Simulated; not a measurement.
Here is the system:

```yaml
crystal:
  lattice:
    - [3.57811, 0.00000, 0.00000]
    - [-1.78905, 3.09873, 0.00000]
    - [0.00000, 0.00000, 5.54064]
  atoms:
    - { symbol: Zr, position: [0.00000, 0.00000, 0.00000] }
    - { symbol: S, position: [0.66667, 0.33333, 0.73529] }
    - { symbol: S, position: [0.33333, 0.66667, 0.26471] }
```

Calculation: r2SCAN, rigid bands (plane waves, PAW, scalar-relativistic). Condition of this run: functional r2SCAN on the same cell. Cell: cell and atoms relaxed with PBEsol+d3bj.

Problem. What conductivity effective mass do dilute holes have at 300 K?

Solution. 1.66 (x), 1.66 (y), 0.22 (z) mₑ.

Problem. What conductivity effective mass do dilute electrons have at 300 K?

Solution. 0.47 (x), 0.47 (y), 1.28 (z) mₑ.

Problem. And the band gap?

Solution. 0.66 eV at this level; semilocal functionals usually fall short of the measured gap.

Rigid bands, one relaxation time for all states, no polarons. Spin-orbit coupling is left out; where it splits or mixes the bands at the top of the valence band, it changes the hole mass and the gap. Geometry: cell and atoms relaxed with PBEsol+D3(BJ). In r2SCAN this cell is under a pressure of about 6.8 GPa, so the gap and masses are those of a compressed crystal, not of r2SCAN's own equilibrium cell.

Structure: ZrS2 (P-3m1), the layered 1T phase, with a computed cell.
